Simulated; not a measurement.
# Response to strain in W2C

The reference is W2C (space group P-3m1, No. 164).

W2C has the trigonal space group P-3m1 (No. 164), Pearson symbol hP3. Cell: a = b = 3.0415 Å, c = 4.6473 Å, α = β = 90.00°, γ = 120.00°. C on 1a is surrounded by 6 W at 2.117 Å (octahedral). W on 2d is coordinated by 3 C at 2.117 Å and 12 W at 2.879–3.042 Å. (Neighbours: up to the widest gap in distance over summed covalent radii, below 1.35, at either atom; cation-cation and far metal-metal contacts left out.)

Strains are applied to the cell and any free atomic positions relax.

Computed with r2SCAN+rVV10 (plane waves to 500 eV, PAW, spin-orbit coupling left out).

Notes on the quantities. pressure: mean of the normal stresses, compression positive.

```tsv
isotropic strain (%)	pressure (GPa)
-2.07	24.5
-1.6	?
-0.69	7.4
0	0.0
1.04	-9.8
1.82	-16.3
2.88	-23.8
```

Fit P = P₀ − Bδ + Cδ² with δ = (1 + ε)³ − 1 to the rows shown and predict the withheld row.

Least squares on the printed values gives P₀ = 0.1 GPa, B = 346 GPa (at held cell shape), C = 883 GPa (largest residual 0.2 GPa); this predicts 18.4 GPa, and the run gives 18.3 GPa, in agreement.

Stability against distortions was not tested. All final runs are without spin polarisation.

The program is an electronic-structure code.
